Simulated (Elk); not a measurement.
**Input and output of a self-consistent single point for a sheet of PtS2 (3 atoms in the cell) (Elk)**

Method of the run: Elk with PBE, all-electron FP-LAPW, Elk's shipped species files, default APW+lo basis.

Input as run:

```
tasks
  0

xctype
  20

swidth
  0.00367493

maxscl
  100

scale
  6.338188823

avec
    1.0000000000    0.0000000687    0.0000000000
   -0.5000000595    0.8660253694    0.0000000000
    0.0000000000    0.0000000000    5.0067079347

atoms
  2
  'Pt.in'
  1
  0.0000000000  0.0000000000  0.5000000000    0.0 0.0 0.0
  'S.in'
  2
  0.3333333333  0.6666666667  0.5831500000    0.0 0.0 0.0
  0.6666666667  0.3333333333  0.4168500000    0.0 0.0 0.0

ngridk
  11 11 1
```

Log, with long lists cut:

```
│ Elk code version 10.2.4 │

All units are atomic (Hartree, Bohr, etc.)

│ Ground-state run starting from atomic densities │

Lattice vectors :
   6.338188823      0.4354335721E-06   0.000000000
  -3.169094789       5.489032317       0.000000000
   0.000000000       0.000000000       31.73346027

Unit cell volume      :    1104.023732
Brillouin zone volume :   0.2246783346

Muffin-tin inner radius fraction :   0.1000000000E-01

Nuclei treated as point charges

Species :    1 (Pt)
 parameters loaded from : Pt.in
 name : platinum
 nuclear charge    :   -78.00000000
 electronic charge :    78.00000000
 atomic mass :    355605.4398
 muffin-tin radius :    2.498418484
 number of radial points in muffin-tin :    697
 atomic positions (lattice), magnetic fields (Cartesian) :
   1 :   0.00000000  0.00000000  0.00000000    0.00000000  0.00000000  0.00000000

Species :    2 (S)
 parameters loaded from : S.in
 name : sulphur
 nuclear charge    :   -16.00000000
 electronic charge :    16.00000000
 atomic mass :    58450.91926
 muffin-tin radius :    1.963043095
 number of radial points in muffin-tin :    397
 atomic positions (lattice), magnetic fields (Cartesian) :
   1 :   0.33333333 -0.33333333  0.08315000    0.00000000  0.00000000  0.00000000
   2 :  -0.33333333  0.33333333 -0.08315000    0.00000000  0.00000000  0.00000000

Total number of atoms per unit cell :    3

Spin treatment :
 spin-unpolarised

Number of Bravais lattice symmetries :   24
Number of crystal symmetries         :   12
Crystal has inversion symmetry
Real symmetric eigensolver will be used

k-point grid :     11    11     1
k-point offset :    0.000000000       0.000000000       0.000000000
k-point set is reduced with full crystal symmetry group
Total number of k-points :       16

Muffin-tin radius times maximum |G+k| :    7.000000000
 using average radius
Maximum |G+k| for APW functions       :    3.268734489
Maximum (1/2)|G+k|²                   :    5.342312580
Maximum |G| for potential and density :    12.00000000
 potential will be trimmed for |G| > 2 gkmax
Constant for pseudocharge density :    7
Radial integration step length :    4

G-vector grid sizes :     25    25   125
Number of G-vectors :    32173

Maximum angular momentum used for
 APW functions                      :    8
 outer part of muffin-tin           :    6
 inner part of muffin-tin           :    1

Total nuclear charge    :   -110.0000000
Total core charge       :    68.00000000
Total valence charge    :    42.00000000
Total excess charge     :    0.000000000
Total electronic charge :    110.0000000

Effective Wigner radius, rₛ :    1.338132252

Number of empty states         :   12
Total number of valence states :   33
Total number of core states    :   68

Total number of local-orbitals :   41

Exchange-correlation functional :     20     0     0
 Perdew-Burke-Ernzerhof, Phys. Rev. Lett. 77, 3865 (1996)
 gradient requirement :    1
 generalised gradient approximation (GGA)

Smearing type :    3
 Fermi-Dirac
Smearing width :   0.3674930000E-02
Effective electronic temperature (K) :    1160.451112

Mixing type :    3
 Broyden mixing, J. Phys. A: Math. Gen. 17, L317 (1984)

Kohn-Sham potential initialised from atomic data

│ Self-consistent loop started │
│ Loop number : 1 │
 total energy                :     -19199.1043999
│ Loop number : 2 │
 total energy                :     -19201.5546340
RMS change in Kohn-Sham potential (target) :   0.4952725135     (  0.1000000000E-05)
Absolute change in total energy (target)   :    2.450234139     (  0.1000000000E-03)
│ Loop number : 3 │
 total energy                :     -19201.9707018
RMS change in Kohn-Sham potential (target) :   0.4851809650     (  0.1000000000E-05)
Absolute change in total energy (target)   :    1.028626297     (  0.1000000000E-03)
│ Loop number : 4 │
 total energy                :     -19215.2969234
RMS change in Kohn-Sham potential (target) :   0.3414962112     (  0.1000000000E-05)
Absolute change in total energy (target)   :    13.58337820     (  0.1000000000E-03)
│ Loop number : 5 │
 total energy                :     -19230.0930054
RMS change in Kohn-Sham potential (target) :   0.1657245661     (  0.1000000000E-05)
Absolute change in total energy (target)   :    18.19192660     (  0.1000000000E-03)
│ Loop number : 6 │
 total energy                :     -19238.3305787
RMS change in Kohn-Sham potential (target) :   0.7611142451E-01 (  0.1000000000E-05)
Absolute change in total energy (target)   :    12.78555490     (  0.1000000000E-03)
│ Loop number : 7 │
 total energy                :     -19245.0776079
RMS change in Kohn-Sham potential (target) :   0.1125426258E-01 (  0.1000000000E-05)
Absolute change in total energy (target)   :    9.943417981     (  0.1000000000E-03)
│ Loop number : 8 │
 total energy                :     -19245.1220754
RMS change in Kohn-Sham potential (target) :   0.6058548927E-02 (  0.1000000000E-05)
Absolute change in total energy (target)   :    2.530321910     (  0.1000000000E-03)
│ Loop number : 9 │
 total energy                :     -19245.3250436
RMS change in Kohn-Sham potential (target) :   0.9975363205E-03 (  0.1000000000E-05)
Absolute change in total energy (target)   :   0.8355487104     (  0.1000000000E-03)
│ Loop number : 10 │
 total energy                :     -19245.3554734
RMS change in Kohn-Sham potential (target) :   0.4306118577E-03 (  0.1000000000E-05)
Absolute change in total energy (target)   :   0.2393169498     (  0.1000000000E-03)
│ Loop number : 11 │
 total energy                :     -19245.3332076
RMS change in Kohn-Sham potential (target) :   0.1309812413E-03 (  0.1000000000E-05)
Absolute change in total energy (target)   :   0.3756345282E-01 (  0.1000000000E-03)
│ Loop number : 12 │
 total energy                :     -19245.3433119
RMS change in Kohn-Sham potential (target) :   0.4042345068E-04 (  0.1000000000E-05)
Absolute change in total energy (target)   :   0.1949515841E-01 (  0.1000000000E-03)
│ Loop number : 13 │
 total energy                :     -19245.3398291
RMS change in Kohn-Sham potential (target) :   0.1914894189E-04 (  0.1000000000E-05)
Absolute change in total energy (target)   :   0.1390972324E-02 (  0.1000000000E-03)
│ Loop number : 14 │
 total energy                :     -19245.3427079
RMS change in Kohn-Sham potential (target) :   0.1010414545E-04 (  0.1000000000E-05)
Absolute change in total energy (target)   :   0.3226597073E-02 (  0.1000000000E-03)
│ Loop number : 15 │
 total energy                :     -19245.3418029
RMS change in Kohn-Sham potential (target) :   0.2445243415E-05 (  0.1000000000E-05)
Absolute change in total energy (target)   :   0.9835665333E-04 (  0.1000000000E-03)
│ Loop number : 16 │
 total energy                :     -19245.3415157
RMS change in Kohn-Sham potential (target) :   0.9411716331E-06 (  0.1000000000E-05)
Absolute change in total energy (target)   :   0.3117509368E-03 (  0.1000000000E-03)
│ Loop number : 17 │
 total energy                :     -19245.3415598
RMS change in Kohn-Sham potential (target) :   0.2940436854E-06 (  0.1000000000E-05)
Absolute change in total energy (target)   :   0.3385689706E-04 (  0.1000000000E-03)
Convergence targets achieved

│ Loop number : 18 │

Energies :
 Fermi                       :    -0.437933614170E-01
 sum of eigenvalues          :     -11821.7289184
 electron kinetic            :      21911.2830285
 core electron kinetic       :      21061.1772865
 Coulomb                     :     -40747.8393391
 Coulomb potential           :     -33199.0947169
 nuclear-nuclear             :      2310.07422018
 electron-nuclear            :     -52916.7324016
 Hartree                     :      9858.81884238
 Madelung                    :     -24148.2919806
 xc potential                :     -533.917229971
 exchange                    :     -402.761198691
 correlation                 :     -6.02404771128
 electron entropic           :    -0.177493966670E-04
 total energy                :     -19245.3415748

Density of states at Fermi energy :   0.1485520187
 (states/Hartree/unit cell)

Estimated indirect band gap :   0.5293418509E-01
 from k-point      3 to k-point     15
Estimated direct band gap   :   0.6182511392E-01
 at k-point      3

Charges :
 core                        :    68.00000000
 valence                     :    42.00000000
 interstitial                :    5.841434171
 muffin-tins (core leakage)
  species :    1 (Pt)
   atom    1                 :    76.65465003     (  0.7667828338E-03)
  species :    2 (S)
   atom    1                 :    13.75195790     (  0.3327439733E-03)
   atom    2                 :    13.75195790     (  0.3327439733E-03)
 total in muffin-tins        :    104.1585658
 total calculated charge     :    109.9837223
 total charge                :    110.0000000
 error                       :   0.1627767654E-01

│ Self-consistent loop stopped │
```

The run converged in 18 iterations. The count includes the last loop, which Elk runs after its targets are met.

The starting cell was generated: these elements placed on a structure prototype, without a prior relaxation; it need not be a known phase or ordering of this composition. Its lattice was rescaled in the plane by a random factor within 2.5 % of one. Spin-orbit coupling is off. Values depend on the basis (sphere radii, cutoffs, local orbitals), which need not be converged.

Cost on one core of a shared machine: roughly 60 s.
